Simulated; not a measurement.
V_Zn+Cl_Se (zinc-blende ZnSe host)

Computed with PBE, PAW (plane waves to 420 eV). The supercell holds 64 host sites (2×2×2 repeats of a cell of 8 atoms), with a 2×2×2 shifted k-point sampling for the final energies. Sites at the start: the Zn site; Se 2.48 Å away. Energies of charged states are corrected for periodic images (point charge plus alignment at distant sites). Dielectric constants: PBE linear response of the host. Host gap at this level: 1.15 eV. A cell of this size leaves errors of a few tenths of an eV. PBE underestimates the host's gap, which shifts levels and can delocalise carriers. Spin–orbit coupling is left out. Each state is the lowest found from its start.

Formation energies E_f are given with the Fermi level at the valence-band maximum. Chemical conditions: Se-rich (Δμ(Se) = 0.00 eV, Δμ(Zn) = -1.43 eV, Δμ(Cl) = -1.08 eV, bounded by ZnCl2 (I-42d); only phases computed here count, gases as isolated molecules at 0 K); Zn-rich (Δμ(Se) = -1.43 eV, Δμ(Zn) = 0.00 eV, Δμ(Cl) = -1.79 eV, bounded by ZnCl2 (I-42d); only phases computed here count, gases as isolated molecules at 0 K). Reference phases: Cl: Cl2 molecule in a box, Se: trigonal Se, Zn: hcp Zn.

The name describes the start; the neighbours show where the atoms ended.

Charges with a result: +1, 0, −1. Others weren't obtained, and one of them could lie lower, also by skipping a charge.

| charge | moment (μB) | largest move off a lattice site (Å) | neighbours of the last Cl atom of the defect at the end (Å) | image correction with alignment (eV) | E_f, Se-rich (eV) | E_f, Zn-rich (eV) | above the lowest spin state (eV) |
|---|---|---|---|---|---|---|---|
| +1* | fractional | 0.24 | Zn 2.51, Zn 2.51, Zn 2.52 | – | – | – | 0.00 |
| +1* | not spin-polarised | 0.24 | Zn 2.51, Zn 2.51, Zn 2.52 | – | – | – | 0.00 |
| 0† | 1.0 | 0.26 | Zn 2.52, Zn 2.52, Zn 2.52 | – | 1.40 | 2.12 | 0.00 |
| 0† | 1.0 | 0.25 | Zn 2.52, Zn 2.52, Zn 2.52 | – | 1.40 | 2.12 | 0.00 |
| −1 | 0.0 | 0.26 | Zn 2.52, Zn 2.52, Zn 2.53 | 0.38 | 1.53 | 2.24 | 0.00 |
| −1 | not spin-polarised | 0.26 | Zn 2.52, Zn 2.52, Zn 2.53 | 0.38 | 1.53 | 2.24 | 0.00 |

* At this level the carrier isn't localised at the defect: at charge +1 holes occupy the valence band. Such a state is shallow or no state of the defect, and this cell gives it no level.

† Not settled in this cell, so no level is given: charge 0: a level filled in part, carriers not clearly localised.

Starting moments that weren't kept: charge +1 began with 2 μB and ended with 0.5; charge 0 began with 3 μB and ended with 1.0; charge −1 began with 2 μB and ended with 0.0.

All states together cost about 7 core-hours (a rough figure).
